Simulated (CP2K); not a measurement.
Input and output of a self-consistent single point for CaBr₂ (P1, 6 atoms in the cell) (CP2K).

Level of theory: PBEsol, GPW, DZVP-MOLOPT-SR-GTH basis, GTH-PBE potentials (GTH_POTENTIALS) (CP2K 2026.2).

The change in words: atoms moved at random. Reference geometry:
```yaml
crystal:
  lattice:
    - [6.65497, 0.00000, 0.00000]
    - [0.00000, 6.90553, 0.00000]
    - [0.00000, 0.00000, 4.36577]
  atoms:
    - { symbol: Ca, position: [0.00000, 0.00000, 0.00000] }
    - { symbol: Ca, position: [0.50000, 0.50000, 0.50000] }
    - { symbol: Br, position: [0.27545, 0.32747, 0.00000] }
    - { symbol: Br, position: [0.72455, 0.67253, 0.00000] }
    - { symbol: Br, position: [0.77545, 0.17253, 0.50000] }
    - { symbol: Br, position: [0.22455, 0.82747, 0.50000] }
```

Reference input (self-consistent single point, DFT PBEsol, GPW, DZVP-MOLOPT-SR-GTH basis, GTH-PBE potentials (GTH_POTENTIALS)): CUTOFF = 500 Ry; REL_CUTOFF = 40 Ry; KPOINTS/SCHEME = MONKHORST-PACK 2 2 3; GAMMA_CENTERED = T; XC_FUNCTIONAL = PBE:PBESOL; Ca/BASIS_SET = DZVP-MOLOPT-SR-GTH-q10; Ca/POTENTIAL = GTH-PBE-q10; Br/BASIS_SET = DZVP-MOLOPT-SR-GTH-q7; Br/POTENTIAL = GTH-PBE-q7; METHOD = GPW; EPS_DEFAULT = 1e-10; NGRIDS = 5. This run's input differs from it in these lines:

```diff
@@ -68,8 +68,8 @@
     &COORD
-      Ca       0.00000000     0.00000000     0.00000000
-      Ca       3.32748500     3.45276500     2.18288500
-      Br       1.83311149     2.26135391     0.00000000
-      Br       4.82185851     4.64417609     0.00000000
-      Br       5.16059649     1.19141109     2.18288500
-      Br       1.49437351     5.71411891     2.18288500
+      Ca      -0.01979854    -0.01417015    -0.03347236
+      Ca       3.25460642     3.40666368     2.21664113
+      Br       1.84103090     2.25380616    -0.02185504
+      Br       4.83279263     4.71046227    -0.00425226
+      Br       5.17909065     1.19895193     2.17224562
+      Br       1.54970959     5.70811110     2.21934791
     &END COORD
```

Output, abridged:

```
 SCF WAVEFUNCTION OPTIMIZATION

  Step     Update method      Time    Convergence         Total energy    Change
     1 NoMix/Diag. 0.40E+00      -     2.03292191      -127.3833986715 -1.27E+02
     2 Broy./Diag. 0.40E+00      -     0.02500836      -126.5473504164  8.36E-01
     3 Broy./Diag. 0.40E+00      -     0.04010648      -127.0117635939 -4.64E-01
     4 Broy./Diag. 0.40E+00      -     0.00282378      -127.2862078248 -2.74E-01
     5 Broy./Diag. 0.40E+00      -     0.00121095      -127.2710288544  1.52E-02
     6 Broy./Diag. 0.40E+00      -     0.00128297      -127.2459299520  2.51E-02
   [... 5 lines left out ...]
    12 Broy./Diag. 0.40E+00      -     0.00000837      -127.2399697093 -1.03E-04
    13 Broy./Diag. 0.40E+00      -     0.00000554      -127.2400050010 -3.53E-05
    14 Broy./Diag. 0.40E+00      -     0.00000140      -127.2400199230 -1.49E-05
    15 Broy./Diag. 0.40E+00      -     0.00000057      -127.2400255998 -5.68E-06
  *** SCF run converged in    15 steps ***

  Overlap energy of the core charge distribution:               0.00000000000000
  Self energy of the core charge distribution:               -255.24515415683621
  Core Hamiltonian energy:                                     58.57000664485243
  Hartree energy:                                              89.95080394825914
  Exchange-correlation energy:                                -20.51568203606181

  Total energy:                                              -127.24002559978643

 ENERGY| Total FORCE_EVAL ( QS ) energy [hartree]           -127.240028464439888

 FORCES| Atomic forces [hartree/bohr]
 FORCES|   Atom     x               y               z               |f|
 FORCES|      1  2.35403036E-03 -3.39985443E-04  2.89856557E-03   3.74949748E-03
   [... lines left out ...]

 STRESS| Analytical stress tensor [bar]
 STRESS|                        x                   y                   z
 STRESS|      x       -5.21520306542E+03   9.89086144800E+02  -2.06717648313E+03
 STRESS|      y        9.89086144800E+02  -2.78151468994E+03  -4.45313093062E+02
 STRESS|      z       -2.06717648313E+03  -4.45313093062E+02  -2.57489344424E+03
 STRESS| 1/3 Trace                                            -3.52387039987E+03
```

The run converged in 15 iterations. Against the reference run the free energy rises by 8.6 meV/atom, the pressure moves little (-0.41 to -0.35 GPa), the largest force goes from 0.050 to 0.505 eV/Å and the gap on the mesh goes from 4.370 to 4.302 eV.

The starting cell comes from a database of computed structures (which also holds hypothetical and non-ambient phases and stackings), without a prior relaxation at this level. For this run, on top of that: atoms moved at random. Values carry the incompleteness of an atom-centred basis. The potentials were made for another functional than the one used.
